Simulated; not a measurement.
## CaAlSiH (space group P3m1, No. 156; a cell from a computed database, its experimental status unchecked)

Space group P3m1 (No. 156); a = 4.143 Å, b = 4.143 Å, c = 4.699 Å, α = 90.00°, β = 90.00°, γ = 120.00°

```
atom  site  symmetry       x       y       z
----  ----  --------  ------  ------  ------
Ca      1a       3m.  0.0000  0.0000  0.9997
Al      1c       3m.  0.6667  0.3333  0.4572
Si      1b       3m.  0.3333  0.6667  0.5659
H       1c       3m.  0.6667  0.3333  0.0840
```

The values are results of DFT with PBE, PAW potentials and a 420 eV plane-wave cutoff, no SOC, earlier PAW set, not measurements. Γ-centred 9×9×7 mesh, Fermi–Dirac width 0.05 eV.

- Volume per atom = 17.46 Å³
- Density = 2.29 g/cm³
- Band gap = 0.36 eV, indirect, A → k = (0, 0.444, 0.143) in the run's primitive reciprocal basis
- Hole mass = 0.37 mₑ along k, 0.32 mₑ across
- Lowest conduction-band minima above the VBM = M (1/2, 0, 0) 0.37 eV; K (1/3, 1/3, 0) 0.81 eV; H (1/3, 1/3, 1/2) 1.43 eV; A (0, 0, 1/2) 1.45 eV
- Total energy = -751.908 eV/atom (σ→0; compares only within this code and set-up)

Masses are band curvatures over ±0.01 Å⁻¹ around the edge. Along k means along the line from Γ to the band edge. Gaps are read on the SCF mesh and a high-symmetry path. No phonon test of stability was made.
